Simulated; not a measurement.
Consider Rh2Ge (space group Pnma, No. 62; a = 5.4147 Å, b = 4.0055 Å, c = 7.5755 Å).

Structures relaxed with PBEsol, no SOC, earlier PAW set.

Base:

Simulated powder pattern, Co Kα, λ = 1.79026 Å (kinematic, ideal powder, no thermal factors, no anomalous dispersion; the 10 strongest lines at most, above 2 %, up to 2θ = 90°):

| 2θ (°) | I/Imax (%) | hkl |
|---|---|---|
| 42.80 | 31 | (112) |
| 46.05 | 19 | (103) |
| 47.04 | 56 | (210) |
| 47.96 | 33 | (202) |
| 49.19 | 82 | (211) |
| 49.55 | 100 | (013) |
| 53.10 | 56 | (020) |
| 57.99 | 24 | (203) |
| 74.33 | 18 | (222) |
| 82.50 | 18 | (223) |

The change: a hydrostatic pressure of 75 GPa.

### Question
Where do the lines fall after the change?

### Answer

Simulated powder pattern, Co Kα, λ = 1.79026 Å (kinematic, ideal powder, no thermal factors, no anomalous dispersion; the 10 strongest lines at most, above 2 %, up to 2θ = 90°):

| 2θ (°) | d (Å) | I/Imax (%) | hkl |
|---|---|---|---|
| 45.69 | 2.306 | 17 | (112) |
| 49.16 | 2.152 | 14 | (103) |
| 50.96 | 2.081 | 59 | (210) |
| 51.93 | 2.044 | 30 | (202) |
| 52.64 | 2.019 | 100 | (013) |
| 53.23 | 1.998 | 66 | (211) |
| 56.43 | 1.893 | 51 | (020) |
| 62.60 | 1.723 | 26 | (203) |
| 80.24 | 1.389 | 17 | (222) |
| 89.25 | 1.274 | 21 | (223) |

The indices refer to the base's conventional cell; one index is shown for lines that coincide.

Load acts through the strain it causes; cell and atoms are relaxed under it. No phonon test of stability was made. Competing high-pressure phases were not computed. All final runs are without spin polarisation.
